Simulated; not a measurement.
## (BAs)3/(GaN)5 zinc blende (110) superlattice on BAs (GaN held in this type, which need not be the stable form)

A (110) superlattice of 3 layers of BAs and 5 of GaN (both in the zinc blende type), in-plane lattice that of BAs; the cell holds B3As3Ga5N5 (GaN held in this type, which need not be the stable form).

Calculation: PBE (plane waves to 420 eV, PAW). No spin–orbit coupling; PBE gaps are too small against experiment. Its k-point mesh 7×5×2, Fermi–Dirac width 0.01 eV.

- period = 12.97 Å
- in-plane lattice vector = 3.401 Å
- strain of bulk GaN held on this lattice, in plane and along the normal = +5.74 and +5.72 %, then -2.29 %
- PBE gap of the superlattice over the mesh and listed points off it = under 0.05 eV

```xyz
16
Lattice="3.4010 0.0000 0.0000 0.0000 4.8089 0.0000 0.0000 0.0000 12.9741" Properties=species:S:1:pos:R:3 pbc="T T T"
B      0.0000    -0.3063    -0.1720
As     1.7005     0.9075     0.0555
B      1.7005     2.0782     1.7206
As     0.0000     3.3045     1.7206
B      0.0000    -0.3063     3.6132
As     1.7005     0.9075     3.3856
Ga     1.7005     2.5971     5.1012
N      0.0000     3.7613     4.9890
Ga     0.0000     0.2129     6.6136
N      1.7005     1.3688     6.6644
Ga     1.7005     2.6079     8.2076
N      0.0000     3.7797     8.2076
Ga     0.0000     0.2129     9.8016
N      1.7005     1.3688     9.7509
Ga     1.7005     2.5971    11.3140
N      0.0000     3.7613    11.4262
```
